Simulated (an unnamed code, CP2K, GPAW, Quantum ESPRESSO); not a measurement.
# One structure in several programs: ZnNi3Sb2 (P-3m1, 6 atoms in the cell)

Self-consistent single point.

```xyz
6
Lattice="4.0456 0.0000 0.0000 -2.0228 3.5036 0.0000 0.0000 0.0000 6.1972" Properties=species:S:1:pos:R:3 pbc="T T T"
Zn     0.0000     0.0000     0.0000
Ni     0.0000     0.0000     3.0986
Ni     0.0000     2.3357     5.5260
Ni     2.0228     1.1678     0.6712
Sb     0.0000     2.3357     1.8722
Sb     2.0228     1.1678     4.3250
```

All programs got the same cell, k-point mesh and kind of occupations (in the unnamed code's words: kpoints.mp_grid.grid = 7 7 4; scf.occupations.method = gaussian; scf.occupations.width = 0.0147 Ry); potentials, basis and cutoffs are each program's usual ones.

| code | model | pressure (GPa) | largest force (eV/Å) | k-points | cutoff |
|---|---|---|---|---|---|
| unnamed code | PBEsol, PAW files made with PBE | 4.63 | 0.121 | 28 | 30.9 Ry |
| CP2K | PBEsol, GPW, DZVP-MOLOPT-SR-GTH basis, GTH-PBE potentials (GTH_POTENTIALS) | 9.82 | 0.264 | 99 | grid 600 Ry |
| Quantum ESPRESSO | PBEsol, PSlibrary ultrasoft (PBE) pseudopotentials | 4.32 | 0.134 | 28 | 50 Ry |
| GPAW | PBEsol, GPAW PAW datasets PBEsol (made by gpaw-setup) | 5.03 | 0.143 | 28 | 800 eV |

Size of the force on each atom (eV/Å): Sizes of forces hide their directions.

| code | Zn1 | Ni2 | Ni3 | Ni4 | Sb5 | Sb6 |
|---|---|---|---|---|---|---|
| unnamed code | 0.000 | 0.000 | 0.121 | 0.121 | 0.089 | 0.089 |
| CP2K | 0.000 | 0.000 | 0.152 | 0.152 | 0.264 | 0.264 |
| Quantum ESPRESSO | 0.000 | 0.000 | 0.115 | 0.115 | 0.134 | 0.134 |
| GPAW | 0.000 | 0.000 | 0.143 | 0.143 | 0.117 | 0.117 |

The spread over the programs that give each value: pressure within 5.50 GPa; largest force within 0.143 eV/Å.

The starting cell comes from a database of computed structures (which also holds hypothetical and non-ambient phases and stackings), without a prior relaxation at this level. Its lattice was rescaled by a random factor within 2.5 % of one. On the unnamed code's run: Spin-orbit coupling is off. Spin polarisation is off. In the base run, with a pressure of about 5 GPa the cell is away from its equilibrium volume at this level.

Question: Why do the programs differ, and what cannot be compared?

Answer: Differences of this kind can come from the potentials, where these differ, and from what each basis and cutoff leave unconverged. The valence holds different numbers of electrons (unnamed code 96, CP2K 76, Quantum ESPRESSO 52, GPAW 90). The zero of total energies and Fermi levels follows the potentials and each program's conventions, so they are not compared here. CP2K uses small atom-centred bases, whose incompleteness enters pressures, forces and empty levels differently from a plane-wave cutoff. The unnamed code's pressure is given at a fixed set of plane waves, as the other plane-wave codes print theirs; with its correction for the finite basis it is 4.70 GPa. The smearing width is the same in all programs (0.0147 Ry is 0.2 eV), so it doesn't explain the differences. The programs reduce the same mesh by symmetry to different extents, which changes the work and not the result. In the pressure, CP2K (by 5.19) lies more than 1 GPa from the median of the plane-wave programs. In the force vectors, CP2K (by 0.147) lies more than 0.08 eV/Å from the median of the plane-wave programs.

Left out of this page: ABINIT (stopped by limits of time or memory); Elk (not drawn, or without a comparable value).

Keys are those of the unnamed code.
